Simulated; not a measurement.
## One base run on KNbO₃ (P4mm, 5 atoms in the cell) and variants with one or two settings moved

```
CELL_PARAMETERS angstrom
      4.01297     0.00000     0.00000
      0.00000     4.01297     0.00000
      0.00000     0.00000     4.11029
ATOMIC_POSITIONS crystal
  K  0.50000 0.50000 0.49995
  Nb 0.00000 0.00000 0.01492
  O  0.50000 0.00000 0.97414
  O  0.00000 0.50000 0.97414
  O  0.00000 0.00000 0.47165
```

Base run A: PBE0, PAW files made with PBE, self-consistent single point.

Its settings: basis.ecutwfc = 30.9 Ry; kpoints.mp_grid.grid = 4 4 4; kpoints.mp_grid.shift = 0.5 0.5 0.5; hamiltonian.xc = pbe0; hamiltonian.pseudopotentials = {kind: paw} (the program's default PAW files); scf.occupations.method = fixed.

The starting cell comes from a database of computed structures (which also holds hypothetical and non-ambient phases and stackings), without a prior relaxation at this level. In the base run, with a pressure of about -7 GPa the cell is away from its equilibrium volume at this level. The program's pressure includes its estimate of the finite-basis (Pulay) stress. Another mesh or the band path of this cell gives a smaller gap, so this value is not converged in the mesh.

ΔF is the free energy per atom less that of run A. A dash stands where there is no value to compare (another energy zero or no entropy term, no result, no spin, no clean gap, or a mesh too coarse for one). Total energies depend on the potentials, the functional and any Hubbard or dispersion term, so they are compared only between runs that share all of them.

```tsv
run	change	ΔF (meV/atom)	pressure (GPa)	largest force (eV/Å)	gap on the mesh (eV)	k-points
A	base	0.00	-6.59	0.894	4.599	6
B	hamiltonian.xc: pbe0 → pbe [PBE]	–	-0.34	0.361	2.542	6
C	hamiltonian.xc: pbe0 → hse06 [HSE06]	–	-6.48	0.889	3.845	6
D	kpoints.mp_grid.shift: 0.5 0.5 0.5 → 0 0 0.5	0.92	-6.61	0.903	3.585	12
E	scf.convergence.dr2_threshold: default (1e-07 eV) → 1e-10 eV	0.00	-6.59	0.894	4.599	6
F	scf.mixing.algorithm: default (the program chose MSR1) → anderson; scf.mixing.beta: default → 0.1	0.00	-6.59	0.894	4.599	6
G	scf.mixing.algorithm: default (the program chose MSR1) → broyden	0.00	-6.59	0.894	4.599	6
H	scf.mixing.preconditioner: default (the program chose none) → kerker	0.00	-6.59	0.894	4.599	6
```

Run D against A: The free energy is nearly the same (within 1 meV/atom), the pressure moves little (-6.59 to -6.61 GPa), the largest force hardly changes (0.894 to 0.903 eV/Å) and the gap on the mesh goes from 4.599 to 3.585 eV.

Run B against A: The pressure goes from -6.59 to -0.34 GPa, the largest force goes from 0.894 to 0.361 eV/Å and the gap on the mesh goes from 4.599 to 2.542 eV.

Run C against A: The pressure goes from -6.59 to -6.48 GPa, the largest force hardly changes (0.894 to 0.889 eV/Å) and the gap on the mesh goes from 4.599 to 3.845 eV.

Keys are those of the program.
